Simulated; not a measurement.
# Sb2Te3: alloy series

Base system: Sb2Te3 in the Bi2Te3 type structure (space group R-3m, No. 166; a = 4.2761 Å, c = 29.8248 Å (hexagonal axes)).

The other end (x = 1) is Bi2Te3 (space group R-3m, No. 166): 33.66 Å³/atom, gap 0.26 eV.

Bi replaces a fraction x of Sb; each row is one arrangement (x, atoms in the cell, starting space group or random), fully relaxed.

The values are results of PBE-D3(BJ), PAW, 420 eV (scalar-relativistic without spin-orbit coupling), not measurements.

Candidates:
(a) x(Bi) = 0.75, 10 atoms, Cm
(b) x(Bi) = 0.25, 10 atoms, R3m
(c) x(Bi) = 0.75, 10 atoms, R3m
(d) x(Bi) = 0.5, 10 atoms, R-3m (arrangement A)

Base values:

```
Property                           Result
-----------------------------  ----------
Shortest interatomic distance  5.679 bohr
```

Q: Order them by shortest interatomic distance, highest first.

A: (c) x(Bi) = 0.75, 10 atoms, R3m (5.700 bohr), (d) x(Bi) = 0.5, 10 atoms, R-3m (arrangement A) (5.691 bohr), (b) x(Bi) = 0.25, 10 atoms, R3m (5.680 bohr), (a) x(Bi) = 0.75, 10 atoms, Cm (5.637 bohr)

Each cell is one ordered arrangement of few atoms, which overstates ordering effects compared with a random alloy. With Bi, Sb and Te present, leaving out spin-orbit coupling can change the band edges. No phonon test of stability was made. All final runs are without spin polarisation. A zero or small gap of Bi3SbTe6, Sb2Te3, Bi2Te3 and BiSb3Te6 can be the functional's error rather than a property of the material.
